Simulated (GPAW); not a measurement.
# A self-consistent single point of ScCl3 (R-3, 8 atoms in the cell) with GPAW

Level of theory: PBEsol, GPAW PAW datasets PBEsol (made by gpaw-setup) (plane waves; GPAW).

Input:

```python
from ase import Atoms
from ase.units import GPa
from gpaw import GPAW, PW, FermiDirac

atoms = Atoms(['Sc', 'Sc', 'Cl', 'Cl', 'Cl', 'Cl', 'Cl', 'Cl'],
              cell=[[3.204360, 1.850038, 6.083690],
                    [-3.204360, 1.850038, 6.083690],
                    [0.000000, -3.700076, 6.083690]],
              scaled_positions=[[0.333320, 0.333320, 0.333320],
                                [0.666680, 0.666680, 0.666680],
                                [0.718150, 0.437020, 0.077450],
                                [0.281850, 0.562980, 0.922550],
                                [0.077450, 0.718150, 0.437020],
                                [0.922550, 0.281850, 0.562980],
                                [0.437020, 0.077450, 0.718150],
                                [0.562980, 0.922550, 0.281850]],
              pbc=True)

calc = GPAW(mode=PW(800),
            xc='PBEsol',
            kpts={'size': (4, 4, 4), 'gamma': True},
            occupations=FermiDirac(0.02),
            nbands=-8,
            convergence={'forces': 0.001, 'bands': -6},
            symmetry={'symmorphic': False, 'tolerance': 0.0005},
            maxiter=100,
            txt='-')

atoms.calc = calc

energy = atoms.get_potential_energy()
print('Energy (eV):', round(energy, 6))
forces = atoms.get_forces()
print('Forces (eV/Ang):')
print(forces.round(5))
stress = atoms.get_stress()
print('Stress (GPa, Voigt):', (stress / GPa).round(4))
```

Output (repeated stretches shortened):

```
Input parameters:
  convergence: {bands: -6,
                forces: 0.001}
  kpts: {gamma: True,
         size: (4, 4, 4)}
  maxiter: 100
  mode: {ecut: 800.0,
         name: pw}
  nbands: -8
  occupations: {fixmagmom: False,
                name: fermi-dirac,
                width: 0.02}
  symmetry: {symmorphic: False,
             tolerance: 0.0005}
  xc: PBEsol

species:
  Sc:
    name: Scandium
    Z: 21.0
    valence: 11
    core: 10
    charge: 0.0
    file: Sc.PBEsol.gz

    # Using partial waves for Sc as LCAO basis

  Cl:
    name: Chlorine
    Z: 17.0
    valence: 7
    core: 10
    charge: 0.0
    file: Cl.PBEsol.gz

    # Using partial waves for Cl as LCAO basis

Reference energy: -116744.816390  # eV

Spin-paired calculation

Convergence criteria:
 Maximum [total energy] change in last 3 cyles: 0.0005 eV / valence electron
 Maximum integral of absolute [dens]ity change: 0.0001 electrons / valence electron
 Maximum integral of absolute [eigenst]ate change: 4e-08 eV^2 / valence electron
 Maximum change in the atomic [forces] across last 2 cycles: 0.001 eV/Ang OR
Maximum error relative to the maximum force is below inf
 Maximum number of scf [iter]ations: 100

Symmetries present (total): 6
Symmetries with fractional translations: 0
64 k-points: 4 x 4 x 4 Monkhorst-Pack grid + [1/8,1/8,1/8]
14 k-points in the irreducible part of the Brillouin zone
       k-points in crystal coordinates                weights
   0:     0.00000000    0.00000000    0.00000000          1/64
   1:     0.25000000    0.00000000   -0.25000000          6/64
   2:     0.25000000    0.00000000    0.00000000          6/64
   [... 7 lines left out ...]
          ...
  13:     0.50000000    0.50000000    0.50000000          1/64

Wave functions: Plane wave expansion
  Cutoff energy: 800.000 eV
  Number of coefficients (min, max): 11092, 11159
  Pulay-stress correction: 0.000000 eV/Ang^3 (de/decut=0.000000)

Occupation numbers: Fermi-Dirac:
  width: 0.0200  # eV

Eigensolver

Densities:
  Coarse grid: 48*48*48 grid
  Fine grid: 96*96*96 grid
  Total Charge: 0.000000

Density mixing:
  Method: separate
  Backend: pulay
  Linear mixing parameter: 0.05
  old densities: 5
  Damping of long wavelength oscillations: 50

Hamiltonian:
  XC and Coulomb potentials evaluated on a 96*96*96 grid
  External potential:
    NoExternalPotential

XC parameters: PBEsol with 2 nearest neighbor stencil

Number of atoms: 8
Number of atomic orbitals: 50
Number of bands in calculation: 40
Number of valence electrons: 64
Bands to converge: 34

Density initialized from atomic densities
  40 bands from LCAO basis set

Atomic positions and initial magnetic moments

Positions:
   0 Sc     0.000000    0.000000    6.083447    ( 0.0000,  0.0000,  0.0000)
   1 Sc    -0.000000    0.000000   12.167623    ( 0.0000,  0.0000,  0.0000)
   2 Cl     0.900842    1.850538    7.498878    ( 0.0000,  0.0000,  0.0000)
   3 Cl    -0.900842   -1.850538   10.752192    ( 0.0000,  0.0000,  0.0000)
   4 Cl    -2.053033   -0.145117    7.498878    ( 0.0000,  0.0000,  0.0000)
   5 Cl     2.053033    0.145117   10.752192    ( 0.0000,  0.0000,  0.0000)
   6 Cl     1.152192   -1.705421    7.498878    ( 0.0000,  0.0000,  0.0000)
   7 Cl    -1.152192    1.705421   10.752192    ( 0.0000,  0.0000,  0.0000)

Unit cell:
           periodic     x           y           z      points  spacing
  1. axis:    yes    3.204360    1.850038    6.083690    48     0.1106
  2. axis:    yes   -3.204360    1.850038    6.083690    48     0.1106
  3. axis:    yes    0.000000   -3.700076    6.083690    48     0.1106

  Lengths:   7.120523   7.120523   7.120523
  Angles:   53.489612  53.489612  53.489614

Effective grid spacing dv^(1/3) = 0.1251

     iter     time        total  log10-change:
                         energy   eigst   dens  force
iter:   1 --:--:--   -39.430551   +0.65
iter:   2 --:--:--   -39.552885   +0.13  -1.29
iter:   3 --:--:--   -39.273452   -0.71  -1.32
iter:   4 --:--:--   -38.941411   -0.68  -1.39
iter:   5 --:--:--   -38.957057   -1.27  -1.65
iter:   6 --:--:--   -38.936289c  -1.77  -1.69
iter:   7 --:--:--   -39.102797   -1.17  -1.78
iter:   8 --:--:--   -39.040123   -1.59  -1.89
iter:   9 --:--:--   -38.973288   -1.99  -1.97
iter:  10 --:--:--   -38.958605   -2.04  -2.24
iter:  11 --:--:--   -38.957450c  -2.65  -2.55
iter:  12 --:--:--   -38.954626c  -2.79  -2.58
iter:  13 --:--:--   -38.955068c  -3.02  -2.77
iter:  14 --:--:--   -38.954910c  -3.42  -2.82
iter:  15 --:--:--   -38.954248c  -3.91  -2.88
iter:  16 --:--:--   -38.954138c  -3.94  -3.06
iter:  17 --:--:--   -38.954356c  -4.16  -3.36
iter:  18 --:--:--   -38.954309c  -4.48  -3.27
iter:  19 --:--:--   -38.954087c  -4.22  -3.31
iter:  20 --:--:--   -38.954093c  -4.76  -3.81
iter:  21 --:--:--   -38.954109c  -5.21  -3.90
iter:  22 --:--:--   -38.954097c  -5.07  -3.91
iter:  23 --:--:--   -38.954099c  -5.42  -4.15c
iter:  24 --:--:--   -38.954097c  -5.63  -4.19c
iter:  25 --:--:--   -38.954098c  -5.72  -4.26c
iter:  26 --:--:--   -38.954098c  -5.96  -4.59c
iter:  27 --:--:--   -38.954098c  -6.10  -4.54c
iter:  28 --:--:--   -38.954097c  -6.07  -4.54c
   [... 5 lines left out ...]
iter:  34 --:--:--   -38.954097c  -6.99  -5.22c
iter:  35 --:--:--   -38.954097c  -7.09  -5.29c
iter:  36 --:--:--   -38.954097c  -7.26  -5.36c
iter:  37 --:--:--   -38.954097c  -7.26  -5.41c
iter:  38 --:--:--   -38.954097c  -7.32  -5.58c
iter:  39 --:--:--   -38.954097c  -7.69c -5.84c
iter:  40 --:--:--   -38.954097c  -7.92c -5.98c -4.10c

Converged after 40 iterations.

Dipole moment: (-0.000000, 0.000000, -0.000000) |e|*Ang

Energy contributions relative to reference atoms: (reference = -116744.816390)

Kinetic:        +27.542390
Potential:      -35.352516
External:        +0.000000
XC:             -31.805092
Entropy (-ST):   -0.000000
Local:           +0.661120
SIC:             +0.000000
--------------------------
Free energy:    -38.954097
Extrapolated:   -38.954097

Showing only first 2 kpts
 Kpt  Band  Eigenvalues  Occupancy
  0    30     -0.09020    2.00000
  0    31     -0.01668    2.00000
  0    32      4.03939    0.00000
  0    33      4.03942    0.00000

  1    30     -0.21902    2.00000
  1    31     -0.12163    2.00000
  1    32      3.72588    0.00000
  1    33      3.78979    0.00000

Fermi level: 1.91967

Gap: 3.729 eV
Transition (v -> c):
  (s=0, k=0, n=31, [0.00, 0.00, 0.00]) -> (s=0, k=6, n=32, [0.50, 0.00, 0.00])
Direct/indirect transitions are different
Direct gap: 3.809 eV
Transition at: (s=0, k=6, n=31, [0.50, 0.00, 0.00])
Energy (eV): -38.954097

Forces in eV/Ang:
  0 Sc    0.00000    0.00000    0.00129
  1 Sc   -0.00000   -0.00000   -0.00129
  2 Cl   -0.13905   -0.00035   -0.16927
  3 Cl    0.13905    0.00035    0.16927
  4 Cl    0.06982   -0.12025   -0.16927
  5 Cl   -0.06982    0.12025    0.16927
  6 Cl    0.06923    0.12059   -0.16927
  7 Cl   -0.06923   -0.12059    0.16927

Stress tensor:
     0.008206     0.000000     0.000000
     0.000000     0.008206     0.000000
     0.000000     0.000000     0.005686
Stress (GPa, Voigt): [1.3147 1.3147 0.911  0.     0.     0.    ]
```

The run converged in 40 iterations. GPAW prints stress with tension positive.

The starting cell comes from a database of computed structures (which also holds hypothetical and non-ambient phases and stackings), without a prior relaxation at this level.

Cost on one core of a shared machine: roughly 4 min.
